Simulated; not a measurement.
Electronic density of states of amorphous silicon nitride (Si45N60), density 2.94 g/cm³, on a 2×2×2 Γ-centred mesh with a Gaussian width of 0.1 eV; energies count from the Fermi level, whose place inside the gap is arbitrary. Cell and mesh are small, so fine structure isn't converged. Method: PBE, scalar-relativistic without spin-orbit coupling (plane waves to 420 eV, PAW). Sampling: a 2×2×2 Γ-centred mesh; Fermi-Dirac width 0.02 eV; no spin polarisation. At PBE the levels at the filled edge of the gap are localised (band-tail or defect states), and the nearest spread-out levels lie 3.1 eV apart at the zone centre.

It comes from a melt-quench run on a machine-learned potential (CHGNet), relaxed afterwards by DFT. N atoms were pushed apart under 1.9 Å during the dynamics, to hinder bonds among them. The hot cell started wider than the set density and was brought back towards it in steps. It is the lowest in DFT energy of 2 quenches. It is a model cell: composition and starting density were chosen by hand, and all elements were melted together. No dispersion term was used. Its density started from a set value of 2.94 and ended at 2.94 g/cm³. Cooling (nominally 600 K/ps over its main leg) ran many orders faster than in experiment, which tends to leave more defects and strain. A cell of this size samples the disorder only roughly. The volume was held where the preparation left it, at a PBE pressure of -2.0 GPa (tension). Stress components on the final sampling reach 5.1 GPa.

(E - EF (eV), states/(eV atom)): (-12.00, 0.00); (-11.90, 0.00); (-11.80, 0.00); (-11.70, 0.00); (-11.60, 0.00); (-11.50, 0.00); (-11.40, 0.00); (-11.30, 0.02); (-11.20, 0.11); (-11.10, 0.21); (-11.00, 0.20); (-10.90, 0.17); (-10.80, 0.20); (-10.70, 0.23); (-10.60, 0.24); (-10.50, 0.23); (-10.40, 0.22); (-10.30, 0.22); (-10.20, 0.26); (-10.10, 0.27); (-10.00, 0.23); (-9.90, 0.23); (-9.80, 0.26); (-9.70, 0.26); (-9.60, 0.26); (-9.50, 0.26); (-9.40, 0.26); (-9.30, 0.26); (-9.20, 0.23); (-9.10, 0.23); (-9.00, 0.23); (-8.90, 0.23); (-8.80, 0.21); (-8.70, 0.24); (-8.60, 0.26); (-8.50, 0.26); (-8.40, 0.27); (-8.30, 0.31); (-8.20, 0.31); (-8.10, 0.28); (-8.00, 0.30); (-7.90, 0.33); (-7.80, 0.33); (-7.70, 0.38); (-7.60, 0.35); (-7.50, 0.32); (-7.40, 0.37); (-7.30, 0.40); (-7.20, 0.41); (-7.10, 0.39); (-7.00, 0.39); (-6.90, 0.38); (-6.80, 0.42); (-6.70, 0.45); (-6.60, 0.41); (-6.50, 0.43); (-6.40, 0.47); (-6.30, 0.48); (-6.20, 0.47); (-6.10, 0.45); (-6.00, 0.47); (-5.90, 0.46); (-5.80, 0.43); (-5.70, 0.47); (-5.60, 0.50); (-5.50, 0.50); (-5.40, 0.50); (-5.30, 0.48); (-5.20, 0.44); (-5.10, 0.43); (-5.00, 0.45); (-4.90, 0.49); (-4.80, 0.48); (-4.70, 0.42); (-4.60, 0.42); (-4.50, 0.40); (-4.40, 0.41); (-4.30, 0.37); (-4.20, 0.36); (-4.10, 0.35); (-4.00, 0.36); (-3.90, 0.42); (-3.80, 0.45); (-3.70, 0.46); (-3.60, 0.50); (-3.50, 0.47); (-3.40, 0.43); (-3.30, 0.43); (-3.20, 0.41); (-3.10, 0.40); (-3.00, 0.43); (-2.90, 0.46); (-2.80, 0.47); (-2.70, 0.43); (-2.60, 0.40); (-2.50, 0.34); (-2.40, 0.34); (-2.30, 0.42); (-2.20, 0.42); (-2.10, 0.33); (-2.00, 0.32); (-1.90, 0.35); (-1.80, 0.30); (-1.70, 0.25); (-1.60, 0.13); (-1.50, 0.02); (-1.40, 0.01); (-1.30, 0.06); (-1.20, 0.09); (-1.10, 0.03); (-1.00, 0.00); (-0.90, 0.00); (-0.80, 0.00); (-0.70, 0.00); (-0.60, 0.00); (-0.50, 0.00); (-0.40, 0.00); (-0.30, 0.00); (-0.20, 0.00); (-0.10, 0.00); (0.00, 0.00); (0.10, 0.00); (0.20, 0.00); (0.30, 0.00); (0.40, 0.00); (0.50, 0.00); (0.60, 0.00); (0.70, 0.00); (0.80, 0.00); (0.90, 0.00); (1.00, 0.00); (1.10, 0.01); (1.20, 0.01); (1.30, 0.02); (1.40, 0.08); (1.50, 0.10); (1.60, 0.10); (1.70, 0.07); (1.80, 0.10); (1.90, 0.17); (2.00, 0.19); (2.10, 0.15); (2.20, 0.15); (2.30, 0.16); (2.40, 0.19); (2.50, 0.22); (2.60, 0.26); (2.70, 0.29); (2.80, 0.32); (2.90, 0.38); (3.00, 0.38); (3.10, 0.31); (3.20, 0.30); (3.30, 0.34); (3.40, 0.36); (3.50, 0.39); (3.60, 0.39); (3.70, 0.37); (3.80, 0.38); (3.90, 0.39)

The level gap on this mesh is 2.39 eV; the broadening fills part of it in the curve.
